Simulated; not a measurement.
The reference is BaO in the rock salt structure (space group Fm-3m, No. 225).

```
CELL_PARAMETERS angstrom
      0.00000     2.78671     2.78671
      2.78671     0.00000     2.78671
      2.78671     2.78671     0.00000
ATOMIC_POSITIONS crystal
  O  0.00000 0.00000 0.00000
  Ba 0.50000 0.50000 0.50000
```

Cartesian axes are those of the cell as printed.

Level of theory: Kohn–Sham DFT with the PBE functional, run with PAW and 420 eV plane waves, spin-orbit coupling left out.

For the base:

The electron mass is 1.2 mₑ along k, 0.40 mₑ across (at X), the shortest interatomic distance is 278.7 pm and the pressure is 0.01 GPa.

It is then changed as follows: uniaxial strain ε_zz = +1.41 %, all other strain components held at zero, atoms relaxed at fixed cell.

**Question.** What does the calculation give for the energy relative to the base, electron mass, shortest interatomic distance and pressure after the change?

**Answer.** The energy goes up by 1.4 meV/atom; the electron mass is still 1.2 mₑ along k, 0.40 mₑ across (at X); the shortest interatomic distance stays 278.7 pm; the pressure (mean of the normal stresses, compression positive) falls by 0.91 GPa, from 0.01 GPa to -0.90 GPa.

The levels and masses belong to the bands next to the band gap. Effective masses come from finite differences of ±0.01 Å⁻¹. Along k means along the line from Γ to the band edge. Stability against distortions was not tested.
